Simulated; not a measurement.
The reference is CdS in the zinc blende structure (space group F-43m, No. 216; a = 5.927 Å). Axes: x, y, z lie along the cube axes.

All numbers come from PBE, without spin-orbit coupling.

Free-standing slabs (2 atom(s) a layer) normal to [110] with 15 Å of vacuum; in-plane cell held at bulk.

One change was made to it. Results:

The gap character amounts to direct at Γ; the shortest interatomic distance drops by 0.086 Å, from 2.566 Å to 2.480 Å; the band gap goes up by 0.38 eV to 1.42 eV.

Q: What was done to the base?
(A) 7 layers
(B) 3 layers
(C) 6 layers
(D) 2 layers
(E) 1 layer

A: A, 7 layers. For comparison, the band gap in the other runs: 6 layers gives 1.48 eV; 2 layers gives 2.09 eV; 1 layer gives 1.97 eV; 3 layers gives 1.75 eV.

Stability against distortions was not tested. k-point labels follow each cell's own Brillouin zone.
